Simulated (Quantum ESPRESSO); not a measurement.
```
CELL_PARAMETERS angstrom
      0.00000     3.30828     3.30828
      3.30828     0.00000     3.30828
      3.30828     3.30828     0.00000
ATOMIC_POSITIONS crystal
  Ti 0.50000 0.50000 0.50000
  Ti 0.75000 0.75000 0.75000
  Co 0.62500 0.12500 0.12500
  Co 0.12500 0.12500 0.62500
  Co 0.12500 0.62500 0.12500
  Co 0.12500 0.12500 0.12500
```
Moments meant for the start (each program seeds them in its own way; μB, in the order of the atoms Ti Ti Co Co Co Co): 1.0 1.0 -3.0 3.0 -3.0 -3.0.

Computed with LDA (PZ), GBRV 1.5 ultrasoft (LDA) pseudopotentials (plane waves; Quantum ESPRESSO).

The set-up and first iterations of a Quantum ESPRESSO log for TiCo2 (Fd-3m, 6 atoms in the cell):

```
     Message from routine setup:
     using ibrav=0 with symmetry is DISCOURAGED, use correct ibrav instead
     G-vector sticks info
     --------------------
     sticks:   dense  smooth     PW     G-vecs:    dense   smooth      PW
     Sum        2161    1069    313                66027    23409    3719

     bravais-lattice index     =            0
     lattice parameter (alat)  =       8.8413  a.u.
     unit-cell volume          =     488.6899 (a.u.)^3
     number of atoms/cell      =            6
     number of atomic types    =            3
     number of electrons       =        92.00
     number of Kohn-Sham states=           55
     kinetic-energy cutoff     =      50.0000  Ry
     charge density cutoff     =     400.0000  Ry
     scf convergence threshold =      1.0E-11
     mixing beta               =       0.3000
     number of iterations used =            8  plain     mixing
     Exchange-correlation= SLA  PZ   NOGX NOGC
   [... lines left out ...]
     Ti              0.083
     Co1            -0.176
     Co2             0.176

     12 Sym. Ops., with inversion, found ( 6 have fractional translation)

   Cartesian axes

     site n.     atom                  positions (alat units)
         1        Ti     tau(   1) = (   0.7071068   0.7071068   0.7071068  )
         2        Ti     tau(   2) = (   1.0606602   1.0606602   1.0606602  )
         3        Co1    tau(   3) = (   0.1767767   0.5303301   0.5303301  )
         4        Co2    tau(   4) = (   0.5303301   0.5303301   0.1767767  )
         5        Co1    tau(   5) = (   0.5303301   0.1767767   0.5303301  )
         6        Co1    tau(   6) = (   0.1767767   0.1767767   0.1767767  )

     number of k points=    19  Marzari-Vanderbilt smearing, width (Ry)=  0.0073
                       cart. coord. in units 2pi/alat
        k(    1) = (   0.0000000   0.0000000   0.0000000), wk =   0.0080000
        k(    2) = (   0.1414214   0.1414214  -0.1414214), wk =   0.0160000
        k(    3) = (   0.2828427   0.2828427  -0.2828427), wk =   0.0160000
   [... 16 lines left out ...]

     Dense  grid:    66027 G-vectors     FFT dimensions: (  60,  60,  60)

     Smooth grid:    23409 G-vectors     FFT dimensions: (  40,  40,  40)

     Initial potential from superposition of free atoms

     starting charge      85.9999, renormalised to      92.0000

     negative rho (up, down):  4.706E-04 3.977E-04
     Self-consistent Calculation

     iteration #  1     ecut=    50.00 Ry     beta= 0.30

     negative rho (up, down):  1.467E-07 0.000E+00

     total energy              =   -1379.59859660 Ry
     estimated scf accuracy    <     144.22212086 Ry

     total magnetization       =    -1.02 Bohr mag/cell
     absolute magnetization    =     3.66 Bohr mag/cell

     iteration #  2     ecut=    50.00 Ry     beta= 0.30

     negative rho (up, down):  9.096E-05 7.465E-05

     total energy              =   -1433.71781801 Ry
     estimated scf accuracy    <      95.67992590 Ry

     total magnetization       =     0.00 Bohr mag/cell
     absolute magnetization    =     0.74 Bohr mag/cell

     iteration #  3     ecut=    50.00 Ry     beta= 0.30
     Minimization algorithm failed to find Fermi energy: reverting to bisection
     Possible cause: smearing is larger than the electronic band-gap.

     negative rho (up, down):  1.337E-04 1.187E-04

     total energy              =   -1434.93772434 Ry
     estimated scf accuracy    <      27.71449227 Ry

     total magnetization       =     0.00 Bohr mag/cell
     absolute magnetization    =     1.18 Bohr mag/cell
```

Question: Will this run converge, and how will it end?

Answer: The run converged in 47 iterations. Convergence of the loop says nothing yet on basis, mesh or lower states. The log warns that the SCF correction is large compared to the forces. That is harmless here, since symmetry makes the forces vanish in the non-magnetic state reached. It ends on: free energy E − TS -19483.4476 eV; Fermi level (on the code's own zero) 17.31 eV; pressure -13.72 GPa; size of the cell's spin moment 0.00 μB. The log goes on:

```
   [... 42 blocks of this kind left out ...]

     iteration # 46     ecut=    50.00 Ry     beta= 0.30

     negative rho (up, down):  3.146E-04 3.146E-04

     total energy              =   -1432.00698892 Ry
     estimated scf accuracy    <          3.0E-11 Ry

     total magnetization       =     0.00 Bohr mag/cell
     absolute magnetization    =     0.00 Bohr mag/cell

     iteration # 47     ecut=    50.00 Ry     beta= 0.30

     negative rho (up, down):  3.146E-04 3.146E-04

     Magnetic moment per site  (integrated on atomic sphere of radius R)
     atom   1 (R=0.242)  charge= 10.2745  magn= -0.0000
     atom   2 (R=0.242)  charge= 10.2745  magn= -0.0000
     atom   3 (R=0.206)  charge= 15.3653  magn=  0.0000
     atom   4 (R=0.206)  charge= 15.3653  magn=  0.0000
     atom   5 (R=0.206)  charge= 15.3653  magn=  0.0000
     atom   6 (R=0.206)  charge= 15.3653  magn=  0.0000
     End of self-consistent calculation

     the Fermi energy is    17.3077 ev

!    total energy              =   -1432.00698893 Ry
     estimated scf accuracy    <          7.3E-12 Ry
     smearing contrib. (-TS)   =      -0.00053083 Ry
     internal energy E=F+TS    =   -1432.00645810 Ry

     total magnetization       =     0.00 Bohr mag/cell
     absolute magnetization    =     0.00 Bohr mag/cell

     convergence has been achieved in  47 iterations

     negative rho (up, down):  3.146E-04 3.146E-04

     Forces acting on atoms (cartesian axes, Ry/au):

     atom    1 type  1   force =    -0.00000005   -0.00000005    0.00000005
     atom    2 type  1   force =     0.00000005    0.00000005   -0.00000005
     atom    3 type  2   force =    -0.00000000   -0.00000000    0.00000000
     atom    4 type  3   force =     0.00000000    0.00000000    0.00000000
     atom    5 type  2   force =    -0.00000000    0.00000000   -0.00000000
   [... lines left out ...]
     Total force =     0.000000     Total SCF correction =     0.000001
   [... lines left out ...]
     SCF correction compared to forces is large: reduce conv_thr to get better values

     negative rho (up, down):  3.146E-04 3.146E-04
          total   stress  (Ry/bohr**3)                   (kbar)     P=     -137.17
  -0.00093244  -0.00000000   0.00000000         -137.17       -0.00        0.00
  -0.00000000  -0.00093244   0.00000000           -0.00     -137.17        0.00
   0.00000000   0.00000000  -0.00093244            0.00        0.00     -137.17

   JOB DONE.
```

For comparison: a first run was changed to give this one (opposed starting moments (1 1 -3 3 -3 -3 μB); pseudopotentials: {Ti: ti_lda_v1.4.uspp.F.UPF, Co: co_lda_v1.2.uspp.F.UPF} → {Ti: ti_lda_v1.4.uspp.F.UPF, Co1: co_lda_v1.2.uspp.F.UPF, Co2: co_lda_v1.2.uspp.F.UPF}), and from it to this one the pressure stays at -13.72 GPa.

The starting cell comes from a database of computed structures (which also holds hypothetical and non-ambient phases and stackings), without a prior relaxation at this level. Its lattice was rescaled by a random factor within 2.5 % of one. The starting moments vanished: the run ended non-magnetic, which need not be the lowest state. With a pressure of about -14 GPa the cell is away from its equilibrium volume at this level.

The run was DFT, LDA (PZ), plane waves, GBRV 1.5 ultrasoft (LDA) pseudopotentials. Main settings of its input:

- ecutwfc = 50 Ry
- ecutrho = 400 Ry
- occupations = smearing
- smearing = marzari-vanderbilt
- degauss = 0.0073499 Ry
- nspin = 2
- potentials = {Ti: ti_lda_v1.4.uspp.F.UPF, Co1: co_lda_v1.2.uspp.F.UPF, Co2: co_lda_v1.2.uspp.F.UPF}
- K_POINTS = automatic 5 5 5 0 0 0
- conv_thr = 1e-11 Ry
- mixing_beta = 0.3
